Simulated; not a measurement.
wurtzite GaN, (11-20) cell, on its own PBE lattice.

```yaml
crystal:
  lattice:
    - [5.57390, 0.00000, 0.00000]
    - [0.00000, 5.24372, 0.00000]
    - [0.00000, 0.00000, 3.21813]
  atoms:
    - { symbol: Ga, position: [0.00000, 0.99970, 0.00000] }
    - { symbol: N, position: [0.00000, 0.37630, 0.00000] }
    - { symbol: Ga, position: [0.66667, 0.49970, 0.00000] }
    - { symbol: N, position: [0.66667, 0.87630, 0.00000] }
    - { symbol: Ga, position: [0.50000, 0.99970, 0.50000] }
    - { symbol: N, position: [0.50000, 0.37630, 0.50000] }
    - { symbol: Ga, position: [0.16667, 0.49970, 0.50000] }
    - { symbol: N, position: [0.16667, 0.87630, 0.50000] }
```

Values marked by level come from PBE (plane waves to 420 eV, PAW); r2SCAN (plane waves to 500 eV, PAW); PBE with spin-orbit coupling (plane waves to 420 eV, PAW); HSE06 (plane waves to 420 eV, PAW); HSE06 with spin-orbit coupling (plane waves to 420 eV, PAW). Geometries and values that name no level are of the first. Values not marked SOC have no spin–orbit coupling; PBE gaps are too small against experiment. Its k-point mesh 6×6×10, Fermi–Dirac width 0.01 eV. HSE06 ran on meshes of its own (4×4×6, 3×3×5); its edges and gaps are taken over the mesh and over extra points off it, mostly where PBE has its edges.

All levels ran on one geometry.

```
level        mesh  gap (eV)  valence edge over the mean potential (eV)  conduction edge (eV)
---------  ------  --------  -----------------------------------------  --------------------
PBE        6×6×10      1.71                                       4.13                  5.84
r2SCAN     6×6×10      2.11                                       3.85                  5.97
HSE06       4×4×6         …                                          …                     …
PBE+SOC    6×6×10      1.71                                       4.13                  5.84
HSE06+SOC   3×3×5         …                                          …                     …
```

What belongs in the gaps?


- HSE06, gap (eV): 2.94
- HSE06, valence edge over the mean potential (eV): 3.31
- HSE06, conduction edge (eV): 6.25
- HSE06+SOC, gap (eV): 2.94
- HSE06+SOC, valence edge over the mean potential (eV): 3.32
- HSE06+SOC, conduction edge (eV): 6.26
